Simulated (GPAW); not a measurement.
# Parameter sweep on Mo2WSe2S4 (P3m1, 9 atoms in the cell)

```xyz
9
Lattice="3.2306 0.0000 0.0000 -1.6153 2.7978 0.0000 0.0000 0.0000 29.6934" Properties=species:S:1:pos:R:3 pbc="T T T"
Mo     0.0000     0.0000    26.2597
Mo     0.0000     1.8652    19.3907
W      0.0000     0.0000    12.5205
Se     0.0000     0.0000    17.6827
Se     0.0000     0.0000    21.0984
S      0.0000     1.8652    27.8132
S      0.0000     1.8652    14.0791
S      0.0000     1.8652    24.7058
S      0.0000     1.8652    10.9625
```

Base run A: GPAW 25.7.0 with LDA (Perdew-Wang 92), GPAW PAW datasets LDA (gpaw-data 1.0.1), self-consistent single point.

Its settings: mode = pw; ecut = 600 eV; xc = LDA; kpts = 8 8 1; mesh shift (steps) = 0.5 0.5 0.5; occupations.name = methfessel-paxton; occupations.width = 0.05 eV; occupations.order = 0; nbands = -4; convergence.bands = -2; symmetry.symmorphic = false; symmetry.tolerance = 0.0005; maxiter = 120.

The starting cell comes from a database of computed structures (which also holds hypothetical and non-ambient phases and stackings), without a prior relaxation at this level. Spin-orbit coupling is off. The cell holds a slab of three layers (MoS2, MoSe2, WS2) with vacuum along c, so it has no equilibrium volume, and pressures are averages over the whole cell, vacuum included. In the base run, the pressure of about -5 GPa shows that the layers are not relaxed at this level.

A dash stands where there is no value to compare (another energy zero or no entropy term, no result, no spin, no clean gap, or a mesh too coarse for one). 

Runs:
- B: xc: LDA → PBEsol; potentials: GPAW PAW datasets PBEsol (made by gpaw-setup) [PBEsol]
- C: xc: LDA → BLYP; potentials: GPAW PAW datasets BLYP (made by gpaw-setup) [BLYP]
- D: xc: LDA → vdW-DF2 (libvdwxc); potentials: GPAW PAW datasets PBE (gpaw-data 1.0.1) [vdW-DF2]
- E: xc: LDA → vdW-DF-cx (libvdwxc); potentials: GPAW PAW datasets PBE (gpaw-data 1.0.1) [vdW-DF-cx]

```json
[
 {"run": "A", "pressure (GPa)": "-5.04", "largest force (eV/Å)": "0.743", "gap on the mesh (eV)": "0.888", "ending": "converged"},
 {"run": "B", "pressure (GPa)": "–", "largest force (eV/Å)": "–", "gap on the mesh (eV)": "–", "ending": "not converged"},
 {"run": "C", "pressure (GPa)": "–", "largest force (eV/Å)": "–", "gap on the mesh (eV)": "–", "ending": "not converged"},
 {"run": "D", "pressure (GPa)": "?", "largest force (eV/Å)": "0.973", "gap on the mesh (eV)": "?", "ending": "converged"},
 {"run": "E", "pressure (GPa)": "–", "largest force (eV/Å)": "–", "gap on the mesh (eV)": "–", "ending": "not converged"}
]
```

Question: Some entries are withheld; supply them.

Answer: 
- D, pressure (GPa): 6.07
- D, gap on the mesh (eV): 0.814

Left out of this page: 2 runs of the series held back from this collection; 1 run of the series failed or unconverged.
